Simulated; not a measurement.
Consider the following.

```yaml
crystal:
  lattice:
    - [3.36972, 0.00000, 0.00000]
    - [0.00000, 3.36972, 0.00000]
    - [1.68486, -1.68486, 2.33526]
  atoms:
    - { symbol: F, position: [0.00000, 0.00000, 0.00000] }
    - { symbol: Na, position: [0.50000, 0.50000, 0.00000] }
```

No spin polarisation.

Calculations: unnamed code, PBE, PAW, cutoff 420 eV, no spin-orbit coupling. Γ-centred 12×12×12 mesh, Fermi–Dirac width 0.05 eV.

**Question.** Predict the gap character.

**Answer.** Direct at Γ.

**Question.** Estimate the electron mass.

**Answer.** 0.57 mₑ (at Γ).

The cells carry an imposed strain or load. Masses are band curvatures over ±0.01 Å⁻¹ around the edge. Stability against distortions was not tested. The cell was made from NaF in the rock salt structure (space group Fm-3m, No. 225) by this change: biaxial strain +1.36 %, plane normal [001], relaxed out of plane.
